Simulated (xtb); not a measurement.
xtb 6.7.1, GFN1-xTB: Sn(Me)(OMe)(NMe2)2 (C[O][Sn]([CH3])([N](C)C)[N](C)C), 28 atoms. The geometry is a generated start, not checked to be a minimum at this level.

```yaml
run_flags: --grad
method: GFN1-xTB
"--acc": 1 (default)
"--etemp (K)": 300 (default)
basis_functions: 82
valence_electrons: 62
```

```xyz
28

C     -0.9400     3.0632    -0.4979
O     -0.0132     2.0303    -0.6445
Sn    -0.0010     0.2137     0.3486
C     -0.4524     0.5913     2.5357
N     -1.2309    -1.1916    -0.7108
C     -1.1736    -2.5275    -0.1616
C     -2.5963    -0.7836    -0.9371
N      1.9353    -0.5593    -0.0052
C      3.0048     0.2324     0.5599
C      2.2013    -0.8483    -1.3994
H     -0.5305     3.9279    -1.0265
H     -1.9081     2.8145    -0.9409
H     -1.0952     3.3420     0.5481
H     -0.1519    -0.2772     3.1106
H     -1.5198     0.7606     2.6430
H      0.0972     1.4682     2.8589
H     -0.1423    -2.7831     0.0671
H     -1.7827    -2.6494     0.7409
H     -1.5448    -3.2242    -0.9166
H     -3.2224    -0.8358    -0.0365
H     -2.6105     0.2320    -1.3259
H     -3.0370    -1.4439    -1.6901
H      2.7893     0.4457     1.6049
H      3.9248    -0.3542     0.5101
H      3.1698     1.1748     0.0275
H      3.0931    -1.4777    -1.4510
H      1.3588    -1.3960    -1.8193
H      2.3783     0.0551    -1.9919
```

One run each on 1 thread. Values of broydamp tried: 0.02, 0.05, 0.1, 0.2, 0.4 (default), 0.6, 0.8, 1.

### Question
Which value of broydamp needs the fewest SCC iterations, and what happens away from it?

### Answer
Fewest SCC iterations, within one of each other: 0.4 (default) with 11, 0.6 with 12. The count rises to 20 at 0.02. All converge to one solution.

| broydamp | SCC iterations | end |
|---|---|---|
| 0.02 | 20 | same solution |
| 0.05 | 18 | same solution |
| 0.1 | 15 | same solution |
| 0.2 | 13 | same solution |
| 0.4 (default) | 11 | same solution |
| 0.6 | 12 | same solution |
| 0.8 | 13 | same solution |
| 1 | 14 | same solution |
